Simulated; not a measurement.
Terminations of the (111) surface of fcc Pd, measured from the surface 'clean 1x1'. Atoms come from or go to: Ag: fcc Ag, Al: fcc Al, Co: hcp Co, ferromagnetic, In: tetragonal indium, Os: hcp Os, Pd: fcc Pd, Pt: fcc Pt, Rh: fcc Rh, Se: trigonal Se, Sn: beta tin, Te: trigonal Te, Ti: hcp Ti. ΔE is the energy of forming the row's surface from that one (negative: more stable at these reservoirs); the vacuum level's shift is aligned on the shared bottom. No zero-point or thermal terms. These are constructed structures in small cells; real faces may alloy, dewet or reconstruct in larger ones, and not all known structures of the face are among them. Slabs of about 11 Å with all that they carry, Fermi-Dirac smearing of 0.1 eV. Bottom of the slabs: a bare face, its two planes held. Relaxed from the named starts with such symmetry as they have, on meshes of like density; energies extrapolated to zero smearing; no spin-orbit coupling, no U. Spin-polarised runs, if any, are marked in brackets, and their order is one that fits the cell; the others ran without spin. A dash marks a value that is undefined for that row (no clear gap, or no work function of a gapped slab) or was not read reliably on its mesh.

All values below come from PBE (plane waves to 420 eV, PAW).

```
surface                                                                               atoms added per 1x1  ΔE per 1x1 (eV)  shift of the vacuum level (eV)  work function (eV)
-----------------------------------------------------------------------------------  --------------------  ---------------  ------------------------------  ------------------
a layer of Os in place of the second plane                                                   +1 Os, -1 Pd                ?                           -0.60                4.63
a pseudomorphic layer of Ti in the other hollow                                                     +1 Ti            -0.17                           -0.82                4.39
a pseudomorphic layer of Sn in the host's stacking                                                  +1 Sn                ?                           -1.46                3.76
a layer of Rh in place of the second plane                                                   -1 Pd, +1 Rh             0.19                           -0.21                5.01
(√3x√3)R30° surface alloy, Al on one Pd site of the top plane                        +0.333 Al, -0.333 Pd                ?                           -0.29                4.93
a layer of Pt in place of the third plane                                                    -1 Pd, +1 Pt                ?                            0.00                5.21
p(2x2) layer of Se, one a cell, on the site that continues the host's stacking                   +0.25 Se            -0.46                           -0.27                4.95
a layer of Ag in place of the second plane                                                   +1 Ag, -1 Pd                ?                            0.08                5.31
a layer of Os in place of the third plane                                                    +1 Os, -1 Pd             0.35                           -0.05                5.19
a pseudomorphic layer of Co in the other hollow [spin, 2.7 μB a cell]                               +1 Co             0.60                           -0.50                4.72
a layer of In in place of the third plane                                                    +1 In, -1 Pd            -0.09                            0.09                5.30
(√3x√3)R30° layer of Te, one a cell, on the site that continues the host's stacking             +0.333 Te            -0.59                           -0.86                4.35
```

Fill in the missing entries.


- a layer of Os in place of the second plane, ΔE per 1x1 (eV): 0.48
- a pseudomorphic layer of Sn in the host's stacking, ΔE per 1x1 (eV): 0.03
- (√3x√3)R30° surface alloy, Al on one Pd site of the top plane, ΔE per 1x1 (eV): -0.81
- a layer of Pt in place of the third plane, ΔE per 1x1 (eV): -0.07
- a layer of Ag in place of the second plane, ΔE per 1x1 (eV): -0.14
